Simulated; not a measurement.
Structure of amorphous Al$_{28}$O$_{42}$Co (periodic cell):

```
Al28CoO42
1.0
    9.15329     0.00000     0.00000
    0.00000     9.15329     0.00000
    0.00000     0.00000     9.15329
Al O Co
28 42 1
Direct
  0.71667   0.19883   0.55032
  0.90523   0.50250   0.98835
  0.16778   0.43659   0.20529
  0.61638   0.09947   0.18242
  0.12976   0.17095   0.40997
  0.40062   0.73783   0.57083
  0.39723   0.66141   0.28687
  0.19985   0.51527   0.50123
  0.86237   0.62462   0.55744
  0.36337   0.12229   0.01426
  0.55748   0.95677   0.76935
  0.61056   0.58315   0.79479
  0.43785   0.00891   0.41017
  0.85813   0.30392   0.25522
  0.02541   0.34722   0.68193
  0.97880   0.06040   0.10142
  0.58110   0.45686   0.44959
  0.77252   0.22888   0.88354
  0.88624   0.93941   0.76048
  0.71839   0.79002   0.03321
  0.98779   0.71435   0.24021
  0.23857   0.94201   0.19927
  0.23011   0.06696   0.70550
  0.46128   0.28153   0.74220
  0.50337   0.44147   0.05943
  0.38881   0.76240   0.95198
  0.24202   0.47041   0.86409
  0.11664   0.74828   0.73630
  0.23322   0.42007   0.67450
  0.40420   0.55921   0.47459
  0.53736   0.30237   0.56863
  0.86559   0.71379   0.38735
  0.74949   0.35129   0.40344
  0.71865   0.87038   0.85563
  0.50747   0.24585   0.07347
  0.20886   0.71239   0.57443
  0.04025   0.43166   0.86818
  0.56405   0.66084   0.99186
  0.16458   0.61149   0.29911
  0.00137   0.48830   0.54490
  0.77698   0.20715   0.10764
  0.40695   0.00069   0.62097
  0.29170   0.44427   0.05801
  0.23813   0.01457   0.38712
  0.04696   0.88680   0.18075
  0.46413   0.45095   0.84391
  0.71701   0.92734   0.16453
  0.18061   0.09624   0.08150
  0.73354   0.43746   0.92213
  0.83979   0.27744   0.69644
  0.42738   0.02894   0.19874
  0.23110   0.67035   0.87364
  0.30745   0.19802   0.83276
  0.60319   0.15379   0.80634
  0.52919   0.51407   0.24541
  0.68029   0.56532   0.60467
  0.46243   0.81245   0.40224
  0.87870   0.67803   0.06793
  0.20864   0.34398   0.36882
  0.32993   0.77171   0.13935
  0.10551   0.17807   0.60121
  0.42005   0.95133   0.91764
  0.90783   0.07842   0.91215
  0.61605   0.09629   0.38831
  0.97632   0.42843   0.15995
  0.77524   0.00849   0.60653
  0.92486   0.73567   0.70949
  0.10206   0.93674   0.76366
  0.97690   0.15532   0.29241
  0.49238   0.74565   0.73936
  0.75112   0.90400   0.41171
```

These are PBE, scalar-relativistic without spin-orbit coupling (plane waves to 420 eV, PAW) values and carry that method's errors. Neutral PBE cell, which sets pressure and energy: sampling: a 2×2×2 Γ-centred mesh; Fermi-Dirac width 0.01 eV; collinear spin, started from moments on atoms; no Hubbard U, moments started parallel, and no other order was tried. In the spin-polarised cell the level spacing at the Fermi energy can part levels of unlike spin.

A CHGNet melt-quench gave the starting glass, which DFT then relaxed. O atoms were pushed apart during the dynamics, to hinder bonds among them. The hot cell started wider than the set density and was brought back towards it in steps. It is the lowest in DFT energy of 2 quenches. It is a model cell: composition and starting density were chosen by hand, and all elements were melted together. No dispersion term was used. The simulated quench is rapid and tends to freeze in more defects than a deposited or slowly cooled glass has. A cell of this size samples the disorder only roughly. The volume was free in the relaxation, at fixed shape.

**Question.** Give the pressure, the energy against reference phases and the spacing of the highest filled and lowest empty levels.

**Answer.** 
```json
{
  "Pressure on a 2×2×2 Γ-centred mesh": "-0.31 GPa",
  "Largest force and stress component on that mesh (the relaxation ran on the zone centre alone)": "0.34 eV/Å and 2.5 GPa",
  "Energy relative to corundum + hcp Co, ferromagnetic (lowest mix at this level among the phases computed, not always the ambient ones)": "0.224 eV/atom",
  "Level spacing at the Fermi energy on a 2×2×2 Γ-centred mesh (PBE)": "no gap: bands cross the Fermi energy, filled at some k-points and empty at others",
  "Net moment on the 2×2×2 mesh (it depends on the sampling: the zone centre alone gives 3.00 μB)": "2.00 μB"
}
```

**Question.** At PBE and the zone centre, how localised are the states just below and above the Fermi level (participation number: the atoms over which a state spreads)?

**Answer.** With the zone centre alone the cell holds 3.00 μB, another spin state than on the 2×2×2 mesh. The highest filled state is spread over 59.4 atoms' worth, largest on Al12, with weights by element (charge in smoothed Voronoi cells) O 0.56, Al 0.41, Co 0.03. The lowest empty state is spread over 5.9 atoms' worth, largest on Co71, with weights by element (charge in smoothed Voronoi cells) Co 0.41, O 0.35, Al 0.24.

The lowest empty level is thus localised, with its largest weight on Co, while the highest filled one spreads over most of the cell. The spacing between them isn't the band gap of the oxide. On the 2×2×2 mesh bands cross the Fermi energy, filled at some k-points and empty at others. A closed gap in one fast-quenched cell at PBE doesn't show the material to be a metal.

Neighbours within Al-Al 2.66 Å, Al-O 2.30 Å, Al-Co 2.72 Å, O-O 1.58 Å, O-Co 2.30 Å, Co-Co 2.77 Å count as bonded. Two cations that share two anions don't count as bonded, nor two that share one unless they lie closer than Al-Al 2.59 Å, Al-Co 2.64 Å, Co-Co 2.70 Å.
